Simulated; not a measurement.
Take GaCuSe$_{2}$ in the chalcopyrite structure (space group I-42d, No. 122; a = 5.672 Å, c = 11.263 Å) as the base. Axes: x, y, z lie along a, b, c of the conventional cell.

(Cell as relaxed with PBE.)

Levels (PAW): PBE (420 eV, scalar-relativistic without spin-orbit coupling); r2SCAN (500 eV, scalar-relativistic without spin-orbit coupling).

Each level relaxes its own structure.

```json
[
 {"base": "volume per atom", "PBE": "22.64 Å³", "r2SCAN": "21.82 Å³"},
 {"base": "lattice parameter a", "PBE": "10.718 bohr", "r2SCAN": "10.598 bohr"},
 {"base": "band gap", "PBE": "zero", "r2SCAN": "0.57 eV"}
]
```

It is then changed as follows: tensile biaxial strain of 2.13 % in the plane normal to [001], as in epitaxy on a mismatched substrate; the out-of-plane cell vector and the atoms relax.

```json
[
 {"quantity": "volume per atom", "PBE": "23.04 Å³", "r2SCAN": "[?]"},
 {"quantity": "energy relative to the base (free energy F)", "PBE": "+4.8 meV/atom", "r2SCAN": "[?]"},
 {"quantity": "pressure (mean of the normal stresses, compression positive)", "PBE": "-1.0 GPa", "r2SCAN": "[?]"}
]
```

Problem. Given the PBE results, estimate those of r2SCAN.

Solution. 
- volume per atom, r2SCAN: 22.18 Å³
- energy relative to the base (free energy F), r2SCAN: +5.1 meV/atom
- pressure (mean of the normal stresses, compression positive), r2SCAN: -1.1 GPa

PBE's volume per atom lies 0.86 Å³ above r2SCAN's (3.9 %); PBE's energy relative to the base lies 0.3 meV/atom below r2SCAN's. Neither level is exact; r2SCAN is the comparison here, not a measurement.

Stability against distortions was not tested. All final runs are without spin polarisation. A zero or small gap of GaCuSe2 can be the functional's error rather than a property of the material.
